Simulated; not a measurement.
Consider the following.

End structure of the (11-21) surface of trigonal Se in its 1x1 cell, relaxed from an ideal cut (the real face may reconstruct), with unlike faces, outermost plane spacing 0.63 Å in the ideal cut:

```
CELL_PARAMETERS angstrom
      6.54639     0.00000     0.00000
      2.75695     5.93755     0.00000
      0.00000     0.00000    28.50000
ATOMIC_POSITIONS crystal
  Se 0.55932 0.50330 0.29130
  Se 0.02047 0.69362 0.30149
  Se 0.63935 0.81306 0.31671
  Se 0.10539 0.09608 0.35479
  Se 0.58226 0.29580 0.36244
  Se 0.17813 0.41271 0.38407
  Se 0.67606 0.66154 0.41823
  Se 0.13699 0.87932 0.42611
  Se 0.74323 0.97890 0.44617
  Se 0.23030 0.24749 0.48171
  Se 0.70277 0.44131 0.49345
  Se 0.30498 0.55877 0.51151
  Se 0.79411 0.81743 0.55182
  Se 0.25603 0.02547 0.55638
  Se 0.86795 0.13545 0.57797
  Se 0.36135 0.40010 0.61864
  Se 0.82105 0.60572 0.62541
  Se 0.42167 0.72035 0.64683
  Se 0.93402 0.97518 0.67896
  Se 0.39274 0.18778 0.68896
  Se 0.99910 0.27793 0.70715
```

Set-up: 21 atoms, 12.1 Å thick at the start; mesh 5x5x1; 0.025 eV smearing; dipole correction on; all atoms relaxed; no symmetry held; no spin (no spin-polarised run to compare, though such a face may carry moments), no spin-orbit, no U. Its gap by band count is narrow, 0.16 eV on this mesh, and the smearing reaches across it.

What surface energy (mean of two unlike faces) does PBE with D3(BJ) dispersion run with an electronic-structure code give?

0.49 J/m²

What ionisation potential (bulk valence edge below the top vacuum level) does PBE with D3(BJ) dispersion give?

5.21 eV
